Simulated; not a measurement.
Relaxation of an O vacancy at one site in theta Al2O3, neutral cell, without a migration path. The atoms within 3 Å of the vacancy start displaced at random by about 0.07 Å, so the energy drop isn't the vacancy's own relaxation energy. These are PBE, PAW (plane waves to 420 eV) values and carry that method's errors.

Input file:

Input:
```yaml
crystal:
  lattice:
    - [11.93379926, 0.0, 0.0]
    - [0.0, 8.82269101, 0.0]
    - [-2.74920089, 0.0, 11.00406657]
  atoms:
    - { symbol: Al, position: [0.0909555, 0.0001423, 0.3982651] }
    - { symbol: Al, position: [0.0888527, 0.0003623, 0.89647] }
    - { symbol: Al, position: [0.0915162, 0.3347949, 0.398352] }
    - { symbol: Al, position: [0.0894957, 0.334085, 0.8971961] }
    - { symbol: Al, position: [0.0915705, 0.6656787, 0.3983356] }
    - { symbol: Al, position: [0.089522, 0.6667081, 0.8972147] }
    - { symbol: Al, position: [0.4136222, 0.1476212, 0.1063297] }
    - { symbol: Al, position: [0.4091415, 0.167064, 0.6021831] }
    - { symbol: Al, position: [0.4090286, 0.5003112, 0.1024983] }
    - { symbol: Al, position: [0.4093384, 0.5002438, 0.6022856] }
    - { symbol: Al, position: [0.4163354, 0.8495608, 0.1072941] }
    - { symbol: Al, position: [0.4091193, 0.8335724, 0.6022215] }
    - { symbol: Al, position: [0.1578156, 0.1687174, 0.1575525] }
    - { symbol: Al, position: [0.1576327, 0.1673571, 0.6584454] }
    - { symbol: Al, position: [0.1570722, 0.5003426, 0.1584986] }
    - { symbol: Al, position: [0.1580509, 0.5002625, 0.6593131] }
    - { symbol: Al, position: [0.1578581, 0.8319818, 0.1576247] }
    - { symbol: Al, position: [0.1576368, 0.8331841, 0.6584784] }
    - { symbol: Al, position: [0.3401201, 0.0003444, 0.3397653] }
    - { symbol: Al, position: [0.3403532, 0.0004657, 0.8405931] }
    - { symbol: Al, position: [0.3426645, 0.3341166, 0.3405572] }
    - { symbol: Al, position: [0.3425795, 0.3341731, 0.8424894] }
    - { symbol: Al, position: [0.342672, 0.666401, 0.3406] }
    - { symbol: Al, position: [0.3424691, 0.6666735, 0.8423964] }
    - { symbol: O, position: [0.1548817, 0.0002836, 0.053823] }
    - { symbol: O, position: [0.1601033, 0.0001711, 0.5547626] }
    - { symbol: O, position: [0.1574443, 0.3354973, 0.0538682] }
    - { symbol: O, position: [0.1601388, 0.3341397, 0.554909] }
    - { symbol: O, position: [0.1575482, 0.6653157, 0.0538824] }
    - { symbol: O, position: [0.160107, 0.666305, 0.5549007] }
    - { symbol: O, position: [0.3426785, 0.1664517, 0.4449049] }
    - { symbol: O, position: [0.3371946, 0.1659763, 0.9451638] }
    - { symbol: O, position: [0.3414721, 0.5002125, 0.445477] }
    - { symbol: O, position: [0.340879, 0.5005027, 0.9455541] }
    - { symbol: O, position: [0.3427676, 0.8341652, 0.4449332] }
    - { symbol: O, position: [0.3479401, 0.8355005, 0.9433842] }
    - { symbol: O, position: [0.1727619, 0.0002047, 0.28328] }
    - { symbol: O, position: [0.1725979, 0.0003811, 0.7830797] }
    - { symbol: O, position: [0.1739873, 0.3343718, 0.2838295] }
    - { symbol: O, position: [0.1735363, 0.3336972, 0.7839203] }
    - { symbol: O, position: [0.1740821, 0.6662364, 0.2839041] }
    - { symbol: O, position: [0.173548, 0.6670918, 0.7839443] }
    - { symbol: O, position: [0.3215005, 0.1656166, 0.2116354] }
    - { symbol: O, position: [0.3263807, 0.1673134, 0.7165591] }
    - { symbol: O, position: [0.3260089, 0.5002193, 0.2168027] }
    - { symbol: O, position: [0.3267572, 0.5003398, 0.7167952] }
    - { symbol: O, position: [0.3254561, 0.8282919, 0.2136029] }
    - { symbol: O, position: [0.3263227, 0.8334284, 0.7166013] }
    - { symbol: O, position: [0.494774, 0.000318, 0.6279997] }
    - { symbol: O, position: [0.5001076, 0.3296566, 0.133894] }
    - { symbol: O, position: [0.4950274, 0.3334772, 0.6291557] }
    - { symbol: O, position: [0.4915091, 0.6697939, 0.1287852] }
    - { symbol: O, position: [0.4949841, 0.6670356, 0.6293292] }
    - { symbol: O, position: [0.0064392, 0.1679815, 0.3718692] }
    - { symbol: O, position: [0.0037996, 0.1674885, 0.8706808] }
    - { symbol: O, position: [0.004398, 0.5002818, 0.3703187] }
    - { symbol: O, position: [0.0034557, 0.5004426, 0.8706145] }
    - { symbol: O, position: [0.0064582, 0.8323956, 0.3719589] }
    - { symbol: O, position: [0.0038071, 0.8333115, 0.8706568] }
    - { symbol: Al, position: [0.5894468, 0.1665884, 0.395958] }
    - { symbol: Al, position: [0.5889362, 0.1664846, 0.8976902] }
    - { symbol: Al, position: [0.5907376, 0.5002505, 0.3988211] }
    - { symbol: Al, position: [0.5907992, 0.5006521, 0.8973593] }
    - { symbol: Al, position: [0.5894927, 0.8339424, 0.3959945] }
    - { symbol: Al, position: [0.5887914, 0.8345839, 0.8976867] }
    - { symbol: Al, position: [0.9159007, 0.0003866, 0.1007164] }
    - { symbol: Al, position: [0.9099039, 0.0001918, 0.6026042] }
    - { symbol: Al, position: [0.9089515, 0.3342625, 0.102184] }
    - { symbol: Al, position: [0.9097662, 0.3339127, 0.6026105] }
    - { symbol: Al, position: [0.9089647, 0.6664219, 0.1021357] }
    - { symbol: Al, position: [0.909612, 0.666558, 0.6026372] }
    - { symbol: Al, position: [0.6796265, 0.0020768, 0.1654172] }
    - { symbol: Al, position: [0.6572341, 0.0003416, 0.6582409] }
    - { symbol: Al, position: [0.6548788, 0.3335728, 0.1587397] }
    - { symbol: Al, position: [0.6572095, 0.3331626, 0.6581117] }
    - { symbol: Al, position: [0.6547588, 0.6672588, 0.1588051] }
    - { symbol: Al, position: [0.6571806, 0.6673411, 0.6580998] }
    - { symbol: Al, position: [0.8459139, 0.1688121, 0.34413] }
    - { symbol: Al, position: [0.8416078, 0.1672411, 0.8411792] }
    - { symbol: Al, position: [0.8417318, 0.5002542, 0.3409848] }
    - { symbol: Al, position: [0.8415503, 0.5004155, 0.8413617] }
    - { symbol: Al, position: [0.8460141, 0.8316771, 0.3441777] }
    - { symbol: Al, position: [0.8416187, 0.8335282, 0.8411545] }
    - { symbol: O, position: [0.6580216, 0.1606055, 0.0583669] }
    - { symbol: O, position: [0.6576129, 0.1657074, 0.5529373] }
    - { symbol: O, position: [0.657229, 0.5005164, 0.0548847] }
    - { symbol: O, position: [0.6591658, 0.5001866, 0.5549348] }
    - { symbol: O, position: [0.6488361, 0.8415465, 0.0513736] }
    - { symbol: O, position: [0.6574372, 0.8348251, 0.552979] }
    - { symbol: O, position: [0.8419749, 0.0002683, 0.4451807] }
    - { symbol: O, position: [0.8405083, 0.0004096, 0.9460856] }
    - { symbol: O, position: [0.8401985, 0.3341797, 0.4455687] }
    - { symbol: O, position: [0.8389227, 0.3334894, 0.9457451] }
    - { symbol: O, position: [0.8403048, 0.666427, 0.4456349] }
    - { symbol: O, position: [0.8387285, 0.6673547, 0.9456717] }
    - { symbol: O, position: [0.6731838, 0.1538281, 0.2795415] }
    - { symbol: O, position: [0.6728723, 0.1664575, 0.7838942] }
    - { symbol: O, position: [0.6727428, 0.5001108, 0.2836897] }
    - { symbol: O, position: [0.6735358, 0.5004879, 0.7833767] }
    - { symbol: O, position: [0.6700184, 0.8343908, 0.2863746] }
    - { symbol: O, position: [0.6728059, 0.8345141, 0.7839078] }
    - { symbol: O, position: [0.8345482, 0.000303, 0.2172358] }
    - { symbol: O, position: [0.8254107, 0.0004145, 0.7157913] }
    - { symbol: O, position: [0.8247018, 0.332381, 0.2157658] }
    - { symbol: O, position: [0.8254431, 0.3329624, 0.715923] }
    - { symbol: O, position: [0.8245846, 0.6683332, 0.2156945] }
    - { symbol: O, position: [0.8253357, 0.6679674, 0.7158491] }
    - { symbol: O, position: [0.9958679, 0.1695783, 0.1289866] }
    - { symbol: O, position: [0.9949981, 0.1670881, 0.6284476] }
    - { symbol: O, position: [0.9940835, 0.5003372, 0.1293445] }
    - { symbol: O, position: [0.9952601, 0.5003241, 0.6287343] }
    - { symbol: O, position: [0.9958815, 0.8311565, 0.1290777] }
    - { symbol: O, position: [0.9949278, 0.8332818, 0.6286182] }
    - { symbol: O, position: [0.50431, 0.0088629, 0.3598253] }
    - { symbol: O, position: [0.5009916, -0.0067951, 0.8745385] }
    - { symbol: O, position: [0.5056175, 0.3339603, 0.3714888] }
    - { symbol: O, position: [0.5054918, 0.3341186, 0.871808] }
    - { symbol: O, position: [0.5056479, 0.6665094, 0.3715211] }
    - { symbol: O, position: [0.5053425, 0.6669836, 0.8720178] }
  symmetry: { detect: false }
basis:
  ecutwfc: 420
  ecutrho_ratio: 4
  xc_grid: 2
kpoints:
  mp_grid: { grid: [1, 1, 1] }
hamiltonian:
  xc: pbe
  dispersion: none
  pseudopotentials: { kind: paw }
scf:
  occupations: { method: fermi_dirac, width: 0.01 }
  n_extra_bands: 22
  lower_state_search: "off"
relax:
  f_tol: 0.025
  max_steps: 70
  adjacent_minimum: "off"
  escape_saddle: false
output:
  forces: true
```

What the program printed (shortened: later set-up and iteration lines, positions, band rows cut):

```
Relaxation: its limit of steps is 70 (relax.max_steps)
WARN dft: RAYON_NUM_THREADS=4 ignored (pool sized by the plan → 4); use --threads N
Pseudopotentials: kind: paw
Pseudopotential: Al, paw, valence charge 3
Pseudopotential: O, paw, valence charge 6
Functional definition: PBE
Crystal: 119 atoms, lattice volume = 1158.599 Å³
Basis set: ecut = 420 eV, 22585 PW (Γ), exchange–correlation on 160×120×160 points (8 copies of the dense FFT grid, shifted against one another)
Bands: 307, of which v1, the nominal top of the filled ones, is band 285 counted from 1 (284 counted from 0)
Symmetry: 1 space group operations
k-points: 1
Initial density: superposition of atomic densities (neutral atoms: chi_scale 0, normalization atom), corrected by the library's trained network
Initial wavefunctions: pseudopotential atomic-orbital guess
Eigensolver: davidson (1 slots, one band per worker (no LLC map))
Functional: x = pbe(κ = 0.804, μ = 0.2195149727645171), c = pbe(β = 0.06672455060314922)
SCF iter   1: F=—  HF=-66261.408453 eV  |F-HF|=—  |Δ(HF+E_count)|=         —  Δρ=2.39e-3  dr2=1.36e-1  ethr=1.77e-3  ⟨swp⟩=6.0  Hψ=1395  notcnv=0
all-band conjugate gradients solve this SCF's bands
preconditioner: auto → Resta (q_TF=auto, 2.424 Å⁻¹)
SCF iter   2: F=—  HF=-66261.386694 eV  |F-HF|=—  |Δ(HF+E_count)|=   2.18e-2  Δρ=1.27e-3  dr2=4.30e-2  ethr=2.39e-5  ⟨swp⟩=3.0  Hψ=669  notcnv=0  defer=15
SCF iter   3: F=—  HF=-66261.382072 eV  |F-HF|=—  |Δ(HF+E_count)|=   4.62e-3  Δρ=7.04e-4  dr2=9.11e-3  ethr=7.55e-6  ⟨swp⟩=3.0  Hψ=521  notcnv=0  defer=15
SCF iter   4: F=—  HF=-66261.382924 eV  |F-HF|=—  |Δ(HF+E_count)|=   8.52e-4  Δρ=1.98e-4  dr2=4.25e-4  ethr=1.60e-6  ⟨swp⟩=2.0  Hψ=530  notcnv=0  defer=15
SCF iter   5: F=—  HF=-66261.382963 eV  |F-HF|=—  |Δ(HF+E_count)|=   3.92e-5  Δρ=9.89e-5  dr2=7.89e-5  ethr=7.45e-8  ⟨swp⟩=2.0  Hψ=523  notcnv=0  defer=15
SCF iter   6: F=-66261.382946 eV  HF=-66261.382947 eV  |F-HF|=1.13e-6  |Δ(HF+E_count)|=   1.62e-5  Δρ=2.49e-5  dr2=5.86e-6  ethr=2.74e-9  ⟨swp⟩=4.0  Hψ=1097  notcnv=0
SCF 1 converged in 6 iterations: F = -66261.382946 eV  dr2 = 5.86e-6
relax step   1: F+E_penalty+E_count = -66261.38294568 eV  Δ(F+E_penalty+E_count) = +0.000e0 eV  max|allowed force component| = 2.131e0 eV/Å  Δτ_max = 0.0000 Å  (6 SCF iters, dr2 threshold 1.56e-5 eV, accepted)
density extrapolation: transplant  |δρ|_rms = 6.361e-2 e/Å³  SAD shift = 4.541e-2 e/Å³
SCF 2 converged in 5 iterations: F = -66261.939875 eV  dr2 = 1.80e-5
relax step   2: F+E_penalty+E_count = -66261.93987461 eV  Δ(F+E_penalty+E_count) = -5.569e-1 eV  max|allowed force component| = 1.138e0 eV/Å  Δτ_max = 0.0982 Å  (5 SCF iters, dr2 threshold 1.00e-4 eV, accepted)
density extrapolation: transplant  |δρ|_rms = 6.356e-2 e/Å³  SAD shift = 4.412e-2 e/Å³
SCF 3 converged in 5 iterations: F = -66261.979719 eV  dr2 = 6.77e-5
relax step   3: F+E_penalty+E_count = -66261.97971889 eV  Δ(F+E_penalty+E_count) = -3.984e-2 eV  max|allowed force component| = 1.679e0 eV/Å  Δτ_max = 0.1768 Å  (5 SCF iters, dr2 threshold 8.10e-5 eV, accepted)
density extrapolation: transplant  |δρ|_rms = 6.353e-2 e/Å³  SAD shift = 2.250e-2 e/Å³
SCF 4 converged in 5 iterations: F = -66262.214549 eV  dr2 = 3.57e-5
relax step   4: F+E_penalty+E_count = -66262.21454928 eV  Δ(F+E_penalty+E_count) = -2.348e-1 eV  max|allowed force component| = 4.261e-1 eV/Å  Δτ_max = 0.1594 Å  (5 SCF iters, dr2 threshold 1.00e-4 eV, accepted)
density extrapolation: transplant  |δρ|_rms = 6.349e-2 e/Å³  SAD shift = 1.401e-2 e/Å³
SCF 5 converged in 5 iterations: F = -66262.230071 eV  dr2 = 3.47e-6
relax step   5: F+E_penalty+E_count = -66262.23007128 eV  Δ(F+E_penalty+E_count) = -1.552e-2 eV  max|allowed force component| = 8.546e-2 eV/Å  Δτ_max = 0.0247 Å  (5 SCF iters, dr2 threshold 1.17e-5 eV, accepted)
density extrapolation: transplant  |δρ|_rms = 6.350e-2 e/Å³  SAD shift = 7.905e-3 e/Å³
SCF 6 converged in 7 iterations: F = -66262.233403 eV  dr2 = 1.44e-8
relax step   6: F+E_penalty+E_count = -66262.23340285 eV  Δ(F+E_penalty+E_count) = -3.332e-3 eV  max|allowed force component| = 4.423e-2 eV/Å  Δτ_max = 0.0156 Å  (7 SCF iters, accepted)
density extrapolation: transplant  |δρ|_rms = 6.349e-2 e/Å³  SAD shift = 2.556e-3 e/Å³
SCF 7 converged in 7 iterations: F = -66262.233737 eV  dr2 = 3.33e-9
relax step   7: F+E_penalty+E_count = -66262.23373650 eV  Δ(F+E_penalty+E_count) = -3.337e-4 eV  max|allowed force component| = 1.231e-2 eV/Å  Δτ_max = 0.0033 Å  (7 SCF iters, accepted)
SCF converged after 7 iterations
Free energy (F): -66262.233737 eV
Harris-Foulkes:  -66262.233737 eV  (|F-HF|=4.37e-10)
Internal energy: -66262.233737 eV  (E = F + TS)
E sigma→0 (E₀):  -66262.233737 eV
Fermi energy:    9.424607 eV
--- Per-component energies (eV) ---
  E_band       = -36.772769
  E_kinetic    = 13893.309984
  E_local      = -26207.334870  (includes V_loc(G=0)·N_el)
  E_nonlocal   = 3853.703174
  E_hartree    = 9695.327533
  E_xc         = -7243.433943
  E_vxc        = -8206.277003  (∫ρ·V_xc dr)
  E_paw        = -33700.327055  (= ΣΔE_a)
  E_vpaw       = -2761.006157  (= ΣTr[D̂ρ^β])
  E_aug_tail   = 0.178756  (compensation charges beyond the density's cutoff)
  E_ewald      = -26553.657314
  E_smearing   = -0.000000  (= −TS)
  E_closure    = 0.000000  (closes the sum)
  Σ components = -66262.233737   (vs F -66262.233737, Δ=0.00e0)
  [band-id]    e_kinetic+e_local+e_nonlocal+2·e_hartree+e_vxc+e_vpaw+e_augmentation_tail = -36.771051   (vs E_band -36.772769, Δ=1.72e-3)
--- Forces (eV/Å), atoms counted from 1 ---
  atom   1  Al    -0.00164024     0.00025113    -0.00055113
  atom   2  Al     0.00285349    -0.00005484     0.00226333
  atom   3  Al    -0.00066488    -0.00017048    -0.00259543
  atom   4  Al     0.00208006    -0.00034674     0.00070464
  atom   5  Al    -0.00055518    -0.00001181    -0.00283172
  atom   6  Al     0.00187068     0.00015658     0.00068180
  atom   7  Al     0.00712531    -0.00255828     0.00585270
  atom   8  Al     0.00115313    -0.00124143     0.00051931
  atom   9  Al     0.00367412    -0.00027673    -0.00029532
  atom  10  Al     0.00186771    -0.00049001     0.00070687
  atom  11  Al     0.00841516     0.00242518     0.00418497
  atom  12  Al     0.00127369     0.00203141     0.00098646
  atom  13  Al    -0.00060596    -0.00122435     0.00204010
  atom  14  Al    -0.00144389    -0.00162861     0.00227852
  atom  15  Al     0.00147163    -0.00042180    -0.00159923
  atom  16  Al     0.00126881    -0.00047870     0.00086388
  atom  17  Al    -0.00080054     0.00103985     0.00140108
  atom  18  Al    -0.00210169     0.00237302     0.00229757
  atom  19  Al    -0.00034816     0.00071380    -0.00076477
  atom  20  Al    -0.00489750    -0.00015121     0.00561317
  atom  21  Al     0.00333978    -0.00197940    -0.00580821
  atom  22  Al     0.00006810     0.00038144     0.00439085
  atom  23  Al     0.00441125     0.00157949    -0.00731908
  atom  24  Al     0.00158451    -0.00048954     0.00380085
  atom  25  O     -0.00009726    -0.00010481     0.00039537
  atom  26  O     -0.00149334    -0.00039436    -0.00078586
  atom  27  O     -0.00161572     0.00127156     0.00057261
  atom  28  O      0.00006458     0.00172781    -0.00070746
  atom  29  O     -0.00126736    -0.00093220     0.00096394
  atom  30  O      0.00073549    -0.00116845    -0.00080637
  atom  31  O     -0.00251896     0.00146316     0.00244174
  atom  32  O     -0.00323084     0.00146950    -0.00405913
  atom  33  O     -0.00092280     0.00063920     0.00241211
  atom  34  O     -0.00198383    -0.00001260    -0.00189000
  atom  35  O     -0.00292262    -0.00192054     0.00304119
  atom  36  O     -0.00346380    -0.00208333    -0.00410599
  atom  37  O     -0.00164719     0.00003844     0.00073726
  atom  38  O     -0.00109903     0.00003465    -0.00292388
  atom  39  O     -0.00273576     0.00053680     0.00190293
  atom  40  O     -0.00089526     0.00028029    -0.00268087
  atom  41  O     -0.00263540    -0.00055402     0.00210057
  atom  42  O     -0.00043687     0.00000193    -0.00257497
  atom  43  O     -0.00556356     0.00219491     0.00062241
  atom  44  O     -0.00032426     0.00117724    -0.00140843
  atom  45  O     -0.00351320     0.00058155     0.00314687
  atom  46  O      0.00086067     0.00031143    -0.00140870
  atom  47  O     -0.00548383    -0.00237431     0.00075182
  atom  48  O     -0.00005393    -0.00166826    -0.00144694
  atom  49  O     -0.00241512    -0.00012287    -0.00164650
  atom  50  O      0.00028246     0.00244725    -0.00007998
  atom  51  O     -0.00197531     0.00119839    -0.00091701
  atom  52  O      0.00011737    -0.00206484    -0.00026888
  atom  53  O     -0.00186323    -0.00115205    -0.00075718
  atom  54  O      0.00137885     0.00006156     0.00049067
  atom  55  O     -0.00382117     0.00098202    -0.00118615
  atom  56  O      0.00071607     0.00044258     0.00120217
  atom  57  O     -0.00258957     0.00013017     0.00047811
  atom  58  O      0.00141971    -0.00018465     0.00044660
  atom  59  O     -0.00321821    -0.00105016    -0.00072336
  atom  60  Al    -0.00011596     0.00042665    -0.00184375
  atom  61  Al     0.00097824    -0.00058180     0.00325037
  atom  62  Al    -0.00050945    -0.00098582    -0.00588132
  atom  63  Al    -0.00191451     0.00017324     0.00461603
  atom  64  Al     0.00073214     0.00037425    -0.00050767
  atom  65  Al     0.00059568     0.00027180     0.00524794
  atom  66  Al    -0.00080385     0.00017359     0.00248309
  atom  67  Al     0.00109465     0.00007834    -0.00006519
  atom  68  Al    -0.00183784     0.00093042     0.00187042
  atom  69  Al    -0.00016713    -0.00072307    -0.00149626
  atom  70  Al    -0.00221154    -0.00099164     0.00220972
  atom  71  Al    -0.00039637     0.00092885    -0.00126017
  atom  72  Al    -0.01231332    -0.00057225    -0.00579990
  atom  73  Al     0.00103285    -0.00020197    -0.00368663
  atom  74  Al    -0.00501950     0.00053964    -0.00041455
  atom  75  Al     0.00060355     0.00065764    -0.00210648
  atom  76  Al    -0.00529113    -0.00061444    -0.00075636
  atom  77  Al     0.00042580    -0.00017096    -0.00117882
  atom  78  Al    -0.00261953    -0.00159572    -0.00307647
  atom  79  Al     0.00355144    -0.00073228    -0.00268765
  atom  80  Al    -0.00267291    -0.00029998    -0.00092421
  atom  81  Al     0.00118893    -0.00053358     0.00024712
  atom  82  Al    -0.00299638     0.00225923    -0.00242196
  atom  83  Al     0.00256292     0.00120538    -0.00265969
  atom  84  O      0.00355935     0.00156969    -0.00538124
  atom  85  O      0.00138588     0.00105696     0.00228503
  atom  86  O      0.00257510    -0.00015167    -0.00186922
  atom  87  O     -0.00082449     0.00011013     0.00158276
  atom  88  O      0.00376224    -0.00240627    -0.00518503
  atom  89  O      0.00151050    -0.00092896     0.00176217
  atom  90  O      0.00306503    -0.00004884     0.00129627
  atom  91  O      0.00189332    -0.00015475    -0.00062787
  atom  92  O     -0.00009021     0.00108383     0.00151499
  atom  93  O      0.00094853     0.00060219    -0.00106322
  atom  94  O     -0.00023251    -0.00107243     0.00165668
  atom  95  O      0.00071542    -0.00061271    -0.00099688
  atom  96  O      0.00191936     0.00035850     0.00166262
  atom  97  O      0.00124680     0.00040611    -0.00050356
  atom  98  O      0.00116784     0.00028550     0.00130984
  atom  99  O      0.00096682     0.00036859    -0.00000073
  atom 100  O      0.00235021    -0.00073986     0.00246841
  atom 101  O      0.00170919    -0.00044651    -0.00055537
  atom 102  O      0.00460948    -0.00007447     0.00016992
  atom 103  O      0.00008980     0.00002259     0.00155865
  atom 104  O      0.00282818     0.00065907     0.00031118
  atom 105  O     -0.00037742    -0.00040432     0.00134299
  atom 106  O      0.00320157    -0.00048532    -0.00033627
  atom 107  O     -0.00057738     0.00004122     0.00105263
  atom 108  O      0.00171035    -0.00000140    -0.00016069
  atom 109  O      0.00044776     0.00046931     0.00055181
  atom 110  O      0.00115105    -0.00000955    -0.00101082
  atom 111  O      0.00065345     0.00014740    -0.00069367
  atom 112  O      0.00237082    -0.00013937    -0.00023092
  atom 113  O      0.00105525    -0.00070972     0.00052651
  atom 114  O      0.00046898     0.00000850     0.00459703
  atom 115  O      0.00215489     0.00029704    -0.00357902
  atom 116  O      0.00093778     0.00146659     0.00254034
  atom 117  O      0.00144321    -0.00042490     0.00040288
  atom 118  O     -0.00003252    -0.00098875     0.00190332
  atom 119  O      0.00127856     0.00019884     0.00041652
  max |Σ_I F_I| component: 1.26e-4 eV/Å
--- Band table ---
  band table: none
--- Relaxed structure (7 steps of the walk, 7 accepted, 0 SCFs on fresh bases) ---
  F+E_penalty+E_count = -66262.23373650 eV   max|allowed force component| = 1.231e-2 eV/Å
```
